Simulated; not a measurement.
We look at the strain energy of AgI, cell A over cell B. The value is E(A) − E(B), in meV per atom.

A: AgI (wurtzite, P6₃mc), 4 atoms in the cell, strained: lattice held at the given values, k-point mesh 7×7×4 on the run's own vectors.
```yaml
crystal:
  lattice:
    - [4.84490, 0.00000, 0.00000]
    - [-2.42245, 4.19581, 0.00000]
    - [0.00000, 0.00000, 7.40169]
  atoms:
    - { symbol: Ag, position: [0.33333, 0.66667, 0.99429] }
    - { symbol: Ag, position: [0.66667, 0.33333, 0.49429] }
    - { symbol: I, position: [0.33333, 0.66667, 0.38561] }
    - { symbol: I, position: [0.66667, 0.33333, 0.88561] }
```

B: AgI (wurtzite, P6₃mc), 4 atoms in the cell, strained: lattice held at the given values, k-point mesh 7×7×4 on the run's own vectors.
```yaml
crystal:
  lattice:
    - [4.65856, 0.00000, 0.00000]
    - [-2.32928, 4.03443, 0.00000]
    - [0.00000, 0.00000, 7.55274]
  atoms:
    - { symbol: Ag, position: [0.33333, 0.66667, 0.00124] }
    - { symbol: Ag, position: [0.66667, 0.33333, 0.50124] }
    - { symbol: I, position: [0.33333, 0.66667, 0.37866] }
    - { symbol: I, position: [0.66667, 0.33333, 0.87866] }
```

All numbers come from an electronic-structure code, plane waves with PAW, the program's default PAW set, cutoff 420 eV, 500 eV for r2SCAN. The structures are at rest with PBE, within the held lattices; other levels are single points on them. HSE06 runs on coarser k-point meshes, mended by the PBE difference between the two meshes. Neutral cells; Fermi-Dirac smearing of at most 0.05 eV in the solids, energies taken to zero width. The lattices are those relaxed with PBE or held as stated, so at other levels the solids can be strained, which adds to the spread. A dispersion term (D3(BJ), or D4 for r2SCAN) was computed beside these levels and is taken off wherever the name lacks it. Nuclei at rest; no vibrational terms. Spin-orbit coupling is left out.

Estimate the value that r2SCAN returns for this input.

15 meV/atom for A less B, so AgI (wurtzite, P6₃mc) (B) lies lower.

What do the other levels give, and how wide is the spread?


| Method | value (meV/atom) | less r2SCAN |
|---|---|---|
| PBE | 7 | -8 |
| HSE06 | 9 | -6 |

The levels span 8 meV/atom, from PBE (7) to r2SCAN (15).
